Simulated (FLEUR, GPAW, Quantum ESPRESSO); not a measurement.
# GdAl2Si2 (P-3m1, 5 atoms in the cell) computed with different codes at matched settings

Self-consistent single point, at a second geometry (lattice scaled by 0.98). First geometry:

```xyz
5
Lattice="4.1858 0.0000 0.0000 -2.0929 3.6250 0.0000 0.0000 0.0000 6.6737" Properties=species:S:1:pos:R:3 pbc="T T T"
Gd     0.0000     0.0000     0.0000
Al     2.0929     1.2083     2.3927
Al     0.0000     2.4167     4.2811
Si     2.0929     1.2083     4.9175
Si     0.0000     2.4167     1.7562
```
Moments meant for the start (each program seeds them in its own way; μB, in the order of the atoms Gd Al Al Si Si): 7.0 0.0 0.0 0.0 0.0.

Shared settings, as Quantum ESPRESSO writes them: occupations = smearing; smearing = gauss; degauss = 0.0099958 Ry; nspin = 2; K_POINTS = automatic 8 8 5 0 0 0. Potentials and cutoffs stand in the table.

```csv
code,model,ΔF from the first geometry (meV/atom),pressure (GPa),largest force (eV/Å),size of the net moment (μB/atom),cutoff
FLEUR,"LDA (Perdew-Zunger), all-electron FLAPW (FLEUR), scalar-relativistic valence",–,–,0.452,1.39,Kmax 3.8 1/bohr
GPAW,"LDA (Perdew-Wang 92), GPAW PAW datasets LDA (gpaw-data 1.0.1)",-5.6,1.95,0.452,1.41,850 eV
Quantum ESPRESSO,"LDA (PZ), SSSP 1.1.2 efficiency (PBE) pseudopotentials",-2.7,2.31,0.488,1.40,50 Ry
```

Size of the force on each atom (eV/Å): Sizes of forces hide their directions.

```
code                Gd1    Al2    Al3    Si4    Si5
----------------  -----  -----  -----  -----  -----
FLEUR             0.000  0.159  0.159  0.452  0.452
GPAW              0.000  0.160  0.160  0.452  0.452
Quantum ESPRESSO  0.000  0.164  0.164  0.488  0.488
```

A dash marks a value that a program does not give, or that is left out as unsure.

On FLEUR's run: spin-orbit coupling is off. With one magnetic atom in the cell only a parallel order is possible. With U or open f shells several self-consistent states can exist. The f electrons are in the valence without U or exact exchange, which can misplace them near the Fermi level. Spin-orbit terms, which matter for f shells, are left out.

The spread over the programs that give each value: ΔF from the first geometry within 2.9 meV/atom; pressure within 0.36 GPa; largest force within 0.036 eV/Å; size of the net moment within 0.02 μB/atom.

FLEUR treats all electrons, but the usual bases taken here (sphere radii, linearisation, local orbitals, empty states) were not tested for convergence, so the values are no reference for the others.

The starting cell comes from a database of computed structures (which also holds hypothetical and non-ambient phases and stackings), without a prior relaxation at this level. For this run, on top of that: lattice scaled by 0.98.

Left out of this page: unnamed code (with a known weakness of the program).
